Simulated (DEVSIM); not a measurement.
**abrupt In0.49Ga0.51P p-n junction**

System: abrupt In0.49Ga0.51P p-n junction, at 300 K.

```tsv
layer (left to right)	material	thickness (μm)	Nd (cm⁻³)	Na (cm⁻³)	τn (s)	τp (s)
1	In0.49Ga0.51P	20.0	-	2.9e15	4.3e-8	4.3e-8
2	In0.49Ga0.51P	4.10	2.1e17	-	4.3e-8	4.3e-8
```

Left contact: ohmic. Right contact: ohmic. Voltage is applied to the left contact. Recombination: SRH at mid-gap. Mobility is constant in doping.

Constants are typed, rounded textbook-type inputs, not results; the design itself was drawn at random and stands for no fabricated device. Values at 300 K.

| parameter | In0.49Ga0.51P |
|---|---|
| gap (eV) | 1.89 |
| affinity (eV) | 4 |
| permittivity | 11.8 |
| Nc (cm⁻³) | 9e17 |
| Nv (cm⁻³) | 1.3e19 |
| μn (cm²/Vs) | 1500 |
| μp (cm²/Vs) | 80 |

DEVSIM, 1D drift-diffusion, Boltzmann statistics, complete ionisation; no tunnelling, impact ionisation, image-force lowering or self-heating.

The potential step across the device at zero bias comes out as 1.635 V and the largest field in the device at zero bias is 41000 V/cm. The dark forward voltage at 1 A/cm² is 1.472 V and the dark forward voltage at 100 A/cm² comes out as 1.859 V.

Dark forward current:

(V (V), J (A/cm²)): (0.10, 1.7e-14); (0.25, 3.7e-13); (0.45, 2.0e-11); (0.60, 3.9e-10); (0.80, 2.1e-8); (0.95, 4.4e-7); (1.15, 3.5e-5); (1.30, 0.0033); (1.50, 2.0); (1.65, 17); (1.85, 94); (2.00, 230); (2.20, 570); (2.35, 950)

Small-signal capacitance in reverse bias (quasi-static):

```csv
V (V),C (nF/cm²)
-0.4,11.0
-1,9.64
-2,8.18
-3,7.23
-4,6.55
-6,5.62
-8,5.00
-10,4.55
-13,4.05
-16,3.69
-20,3.33
```
